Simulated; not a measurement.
Consider a (10-10) superlattice of 4 layers of AlP and 4 of GaAs (both in the wurtzite type), in-plane lattice that of AlP; the cell holds Al8P8Ga8As8 (AlP and GaAs held in this type, which need not be the stable form). Offsets are the edge of GaAs less that of AlP.

Methods: PBE (plane waves to 420 eV, PAW); HSE06 (plane waves to 420 eV, PAW). Geometries and values that name no level are of the first. Spin–orbit coupling is left out; PBE gaps are too small against experiment. Its k-point mesh 8×5×1, Fermi–Dirac width 0.01 eV. HSE06 ran on meshes of its own (5×3×3); its edges and gaps are taken over the mesh and over extra points off it, mostly where PBE has its edges.

Task: Predict its period, gap and band alignment.

Result: 
| Quantity | Value |
|---|---|
| period | 27.82 Å |
| in-plane lattice vector | 3.888 Å |
| strain of bulk GaAs held on this lattice, in plane and along the normal | -4.01 and -4.38 %, then +2.44 % |
| PBE gap of the superlattice over the mesh and listed points off it | 0.65 eV |
| valence offset, GaAs less AlP (PBE) | +1.07 eV |
| valence offset, GaAs less AlP (HSE06 edges on the PBE line-up) | +1.14 eV |
| conduction offset, GaAs less AlP (HSE06 edges on the PBE line-up) | -0.72 eV |
| alignment (HSE06 edges on the PBE line-up) | type I (straddling) |
